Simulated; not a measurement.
Starting geometry of a relaxation of a model of amorphous Si36O72 on silicon (001), as a machine-learned potential (CHGNet) left it. It is a model cell: composition and starting density were chosen by hand.

```
O18Si23
1.0
   10.94000     0.00000     0.00000
    0.00000    10.94000     0.00000
    0.00000     0.00000    24.31093
Si O
92 72
Direct
  0.01591   0.95100   0.00820
  0.22788   0.24007   0.01580
  0.01709   0.50713   0.01412
  0.23182   0.78081   0.96366
  0.55964   0.97551   0.00232
  0.76713   0.26262   0.03782
  0.44870   0.43424   0.07242
  0.73036   0.74122   0.02117
  0.11629   0.10162   0.06597
  0.12760   0.61857   0.07898
  0.27236   0.76590   0.10860
  0.40268   0.89861   0.05518
  0.63174   0.12209   0.07206
  0.89205   0.40151   0.07781
  0.60587   0.60212   0.07416
  0.87426   0.85968   0.06902
  0.00920   0.24943   0.12491
  0.25761   0.99869   0.12013
  0.99846   0.74754   0.12966
  0.26751   0.49461   0.12508
  0.50607   0.25776   0.12294
  0.75653   0.99487   0.12440
  0.50080   0.75496   0.12162
  0.75230   0.51114   0.13083
  0.13275   0.37653   0.18119
  0.37271   0.13288   0.17620
  0.12628   0.87650   0.18271
  0.37364   0.63660   0.18201
  0.62686   0.37926   0.18191
  0.88059   0.12415   0.17841
  0.62443   0.87592   0.17965
  0.87840   0.62897   0.18817
  0.99673   0.99916   0.23748
  0.24732   0.24909   0.23703
  0.01250   0.50726   0.24154
  0.25233   0.75752   0.24162
  0.49209   0.00347   0.23124
  0.75760   0.25284   0.23195
  0.49754   0.51054   0.23561
  0.74692   0.75440   0.23911
  0.11302   0.12905   0.29248
  0.36777   0.38648   0.28918
  0.14377   0.62751   0.30164
  0.37018   0.89380   0.29485
  0.62469   0.12688   0.28095
  0.86908   0.38655   0.28908
  0.61176   0.64155   0.29418
  0.86930   0.87804   0.29480
  0.98364   0.25765   0.34237
  0.22009   0.99432   0.34848
  0.06639   0.75629   0.37040
  0.29667   0.53236   0.35165
  0.50819   0.26290   0.33095
  0.73311   0.00233   0.34139
  0.51950   0.80186   0.35026
  0.70508   0.47682   0.33719
  0.67995   0.44715   0.61916
  0.27395   0.78930   0.65748
  0.87654   0.20243   0.45412
  0.51417   0.65848   0.65740
  0.61615   0.79411   0.55588
  0.15581   0.69963   0.75963
  0.91331   0.15523   0.94394
  0.90248   0.02770   0.78126
  0.10677   0.35574   0.95774
  0.33007   0.75330   0.85359
  0.92239   0.61460   0.94397
  0.64445   0.34567   0.79461
  0.70758   0.43739   0.45527
  0.18192   0.81449   0.53163
  0.64408   0.60335   0.76025
  0.82696   0.43048   0.71873
  0.80354   0.61238   0.54153
  0.74382   0.75304   0.86177
  0.92003   0.50597   0.83435
  0.45950   0.34623   0.98621
  0.94610   0.78847   0.84546
  0.52967   0.31275   0.52630
  0.11516   0.31914   0.44500
  0.70487   0.31131   0.91923
  0.60542   0.08235   0.77525
  0.42113   0.03388   0.68383
  0.42020   0.70951   0.46768
  0.54419   0.94143   0.87765
  0.31313   0.98943   0.50947
  0.31767   0.13359   0.40805
  0.09191   0.42365   0.75374
  0.29928   0.52784   0.92047
  0.17929   0.17557   0.70290
  0.49013   0.04230   0.55698
  0.34244   0.52165   0.44240
  0.06616   0.59512   0.48390
  0.36699   0.22769   0.98608
  0.47295   0.06731   0.62304
  0.53214   0.04924   0.83147
  0.94486   0.93686   0.83442
  0.44086   0.19541   0.38368
  0.64642   0.85181   0.99459
  0.58929   0.28969   0.96150
  0.77501   0.57091   0.72932
  0.04630   0.66683   0.42620
  0.34934   0.90356   0.68362
  0.32208   0.81415   0.49715
  0.16967   0.55150   0.75123
  0.03160   0.73186   0.79350
  0.63669   0.33513   0.86013
  0.52820   0.71519   0.51522
  0.55893   0.52093   0.64125
  0.87098   0.17937   0.00795
  0.79062   0.66553   0.96633
  0.58337   0.22880   0.76460
  0.93798   0.59282   0.51784
  0.55582   0.68370   0.72079
  0.15871   0.75766   0.69781
  0.51520   0.00314   0.93686
  0.70782   0.54249   0.50232
  0.15907   0.66347   0.52578
  0.22297   0.82160   0.59770
  0.58234   0.75977   0.61972
  0.34718   0.60676   0.86672
  0.78690   0.54503   0.60119
  0.74927   0.04829   0.78169
  0.41843   0.45480   0.94310
  0.01645   0.25402   0.92499
  0.36846   0.02767   0.44955
  0.23844   0.81772   0.89781
  0.24192   0.23992   0.44196
  0.11380   0.45280   0.47716
  0.14343   0.88047   0.38530
  0.59963   0.93994   0.54877
  0.19071   0.42930   0.90833
  0.66225   0.68039   0.81576
  0.61210   0.36010   0.35266
  0.33161   0.14144   0.70685
  0.01774   0.23125   0.47764
  0.58061   0.36112   0.46609
  0.18359   0.31482   0.73586
  0.57803   0.47164   0.77384
  0.24653   0.63047   0.96360
  0.54083   0.01430   0.72335
  0.89244   0.17956   0.38674
  0.07331   0.34752   0.38190
  0.54618   0.16373   0.52702
  0.93097   0.78984   0.34645
  0.68209   0.88537   0.87472
  0.34859   0.82859   0.99793
  0.73912   0.51915   0.40064
  0.63534   0.35237   0.57291
  0.81676   0.33905   0.46304
  0.36641   0.67081   0.65456
  0.78489   0.18409   0.90901
  0.27486   0.75669   0.79146
  0.89367   0.49659   0.90038
  0.75963   0.75516   0.54567
  0.63107   0.89859   0.36355
  0.96643   0.01603   0.94835
  0.46822   0.77295   0.41215
  0.97432   0.43226   0.70982
  0.74803   0.37083   0.66860
  0.99277   0.72198   0.90465
  0.78951   0.35231   0.77428
  0.10795   0.83762   0.98888
  0.03179   0.40942   0.81525
  0.45602   0.82936   0.85680
```

These are PBE, scalar-relativistic without spin-orbit coupling (plane waves to 420 eV, PAW) values and carry that method's errors. Sampling: the zone centre alone; Fermi-Dirac width 0.05 eV; no spin polarisation. The cell may change along c alone.

Cut-offs for bonds: Si-Si 2.60 Å, Si-O 1.96 Å, O-O 1.58 Å. Two cations that share two anions don't count as bonded, nor two that share one unless they lie closer than Si-Si 2.38 Å.

Task: What does the relaxation do?

Result: The energy falls by 50 meV/atom in 65 steps, and the largest force component goes from 1.75 to 0.022 eV/Å. The calculation finished and met its thresholds. The volume changes by +1.0 %, to 2939.6 Å³ (the energy change holds a step of up to some meV/atom where a fresh plane-wave basis is taken at the new cell). Stress components of up to 2.1 GPa stay. Mean coordination at one set of cut-offs (Si-Si bonds count too; crystal and film together): Si 3.86 to 3.88, O 2.01 to 2.01. A later run seeded with moments lost them.

Task: Which 6 atoms move most, and how (Å, apart from the cell's own change and a common shift)?

Result: 
```csv
atom,dx,dy,dz
Si11,0.62,-2.24,-0.37
O110,-0.66,-0.13,-1.55
Si20,-0.66,-1.09,-0.41
Si64,-0.37,0.56,0.44
Si91,0.61,-0.29,0.33
O111,-0.24,0.13,0.68
```
